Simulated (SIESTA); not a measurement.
A user runs SIESTA on FeH (Fm-3m, 2 atoms in the cell) and asks whether the run is sound. The aim is a self-consistent single point with DFT, GGA PBEsol, numerical atomic orbitals DZP, PseudoDojo PBEsol standard norm-conserving potentials (rewritten from UPF to PSML).

The input file:

```
# files in the folder: Fe.psml H.psml (PseudoDojo PBEsol standard)
SystemName  FeH
SystemLabel feh

NumberOfAtoms                2
NumberOfSpecies              2
%block ChemicalSpeciesLabel
  1 26 Fe
  2 1 H
%endblock ChemicalSpeciesLabel
LatticeConstant              1.0 Ang
%block LatticeVectors
     0.000000000    1.896570000    1.896570000
     1.896570000    0.000000000    1.896570000
     1.896570000    1.896570000    0.000000000
%endblock LatticeVectors
AtomicCoordinatesFormat      Ang
%block AtomicCoordinatesAndAtomicSpecies
     0.000000000    0.000000000    0.000000000  1
     1.896570000    1.896570000    1.896570000  2
%endblock AtomicCoordinatesAndAtomicSpecies

XC.functional                GGA
XC.authors                   PBEsol
PAO.BasisSize                DZP
PAO.EnergyShift              0.01 Ry
MeshCutoff                   50 Ry
%block kgrid.MonkhorstPack
   13   0   0  0.0
    0  13   0  0.0
    0   0  13  0.0
%endblock kgrid.MonkhorstPack
OccupationFunction           FD
ElectronicTemperature        100.0 meV
Spin                         polarized
%block DM.InitSpin
  1 +4.00
  2 +0.00
%endblock DM.InitSpin

MaxSCFIterations             150
SCF.Mixer.Method             Broyden
SCF.Mixer.Weight             0.1
SCF.Mixer.History            6
SCF.DM.Tolerance             1.0E-05
Diag.ParallelOverK           true
WriteForces                  true
Charge.Mulliken              end
```

Log, with long lists cut:

```
reinit: Reading from file input.fdf

reinit: System Name: FeH
reinit: System Label: feh

NOTE on units for spin output:
{S} is the spin magnetic moment, in units of the Bohr magneton,
assuming a g-factor for the electron spin of exactly 2.
   [... lines left out ...]
diag: Absolute tolerance                            =  0.100E-15
diag: Orthogonalization factor                      =  0.100E-05
diag: Memory factor                                 =  1.0000

superc: Internal auxiliary supercell:     7 x     7 x     7  =     343
superc: Number of atoms, orbitals, and projectors:    686   8232   7889

                        Single-point calculation

superc: Internal auxiliary supercell:     7 x     7 x     7  =     343
superc: Number of atoms, orbitals, and projectors:    686   8232   7889

outcell: Unit cell vectors (Ang):
        0.000000    1.896570    1.896570
        1.896570    0.000000    1.896570
        1.896570    1.896570    0.000000

outcell: Cell vector modules (Ang)   :    2.682155    2.682155    2.682155
outcell: Cell angles (23,13,12) (deg):     60.0000     60.0000     60.0000
outcell: Cell volume (Ang**3)        :     13.6438
new_DM -- step:     1
Initializing Density Matrix...

Attempting to read DM from file... Failed...
DM filled with atomic data (user-defined):

InitMesh: MESH = 10 x 10 x 10 = 1000
InitMesh: Mesh cutoff (required, used) =    50.000    57.627 Ry

stepf: Fermi-Dirac step function
        iscf     Eharris(eV)        E_KS(eV)     FreeEng(eV)     dDmax    Ef(eV) dHmax(eV)
   scf:    1    -3409.580864    -3420.864130    -3420.889798  0.650669 -2.217162 10.951417
     spin moment: {S} , |S| = {        0.0        0.0    2.62846 }     2.62846
   scf:    2    -3423.683450    -3422.371590    -3422.397554  0.065026 -2.844209  7.541954
     spin moment: {S} , |S| = {        0.0        0.0    2.58380 }     2.58380
   scf:    3    -3424.160999    -3423.730806    -3423.758438  0.133762 -4.204418  0.823038
   [... lines left out ...]
     spin moment: {S} , |S| = {        0.0        0.0    1.90736 }     1.90736
   scf:   20    -3423.850917    -3423.850919    -3423.887843  0.000015 -4.483327  0.000679
     spin moment: {S} , |S| = {        0.0        0.0    1.90731 }     1.90731
   scf:   21    -3423.850918    -3423.850919    -3423.887843  0.000012 -4.483313  0.000635
     spin moment: {S} , |S| = {        0.0        0.0    1.90730 }     1.90730
   scf:   22    -3423.850919    -3423.850919    -3423.887843  0.000009 -4.483302  0.000591
     spin moment: {S} , |S| = {        0.0        0.0    1.90730 }     1.90730
SCF Convergence by DM+H criterion
max |DM_out - DM_in|         :     0.0000093164
max |H_out - H_in|      (eV) :     0.0005912937
SCF cycle converged after 22 iterations

Using DM_out to compute the final energy and forces

siesta: E_KS(eV) =            -3423.8509

siesta: E_KS - E_eggbox =     -3423.8509

siesta: Atomic forces (eV/Ang):
     1    0.000000    0.000000    0.000000
     2    0.000000    0.000000    0.000000
   Tot    0.000000    0.000000    0.000000
   Max    0.000000
   Res    0.000000    sqrt( Sum f_i^2 / 3N )
   Max    0.000000    constrained

Stress tensor Voigt[x,y,z,yz,xz,xy] (kbar):    -1096.94    -1096.94    -1096.94      -99.61      -99.61      -99.61
(Free)E + p*V (eV/cell)    -3414.5465
Target enthalpy (eV/cell)    -3423.8878

   [... lines left out ...]
siesta: FreeEng =     -3423.887843
siesta: Cell volume =         13.643840 Ang**3
siesta:        1096.93915541       1096.93915543  kBar
   [... lines left out ...]

Species: H
Atom  Qatom  Qorb
               1s      1s      2Ppy    2Ppz    2Ppx
   2  0.785   0.544   0.111   0.043   0.043   0.043

mulliken: Qtot =        7.546

Mulliken Atomic Populations:
Atom #   charge [q] valence [e]      Sz [e]  Species
     1     0.484239   15.515761    1.993913  Fe
     2    -0.484239    1.484239   -0.086614  H
 Total     0.000000                1.907299
```

Question: Can these results be used? Check the input.

Answer: The run is not sound. The fault is a real-space grid far too coarse for these potentials. MeshCutoff sets the grid on which the density and the potentials are integrated, not the atomic-orbital basis. At 50 Ry the grid cannot resolve the sharply varying density near the nuclei, and energies, forces and stress go wrong. To fix it, raise MeshCutoff and check convergence. The run converged in 22 iterations without an error; against the sound input the free energy falls by 892 meV/atom, the pressure goes from -14.14 to 109.7 GPa and the size of the net moment goes from 1.10 to 0.95 μB/atom.

The sound input it was made from differs as follows (other fixes are possible):
```diff
-MeshCutoff                   50 Ry
+MeshCutoff                   400 Ry
```

With that input, the run converged in 26 iterations: free energy E − TS -3422.1036 eV; Fermi level (on the code's own zero) -4.44 eV; pressure -14.14 GPa; size of the cell's spin moment 2.20 μB; site moments (μB, in the program's spheres or projections) Fe 2.30, H -0.10 (DFT, GGA PBEsol, numerical atomic orbitals DZP, PseudoDojo PBEsol standard norm-conserving potentials (rewritten from UPF to PSML)).

On the sound input: the starting cell comes from a database of computed structures (which also holds hypothetical and non-ambient phases and stackings), without a prior relaxation at this level. With one magnetic atom in the cell only a parallel order is possible. Values carry the incompleteness of an atom-centred basis. With a pressure of about -14 GPa the cell is away from its equilibrium volume at this level.
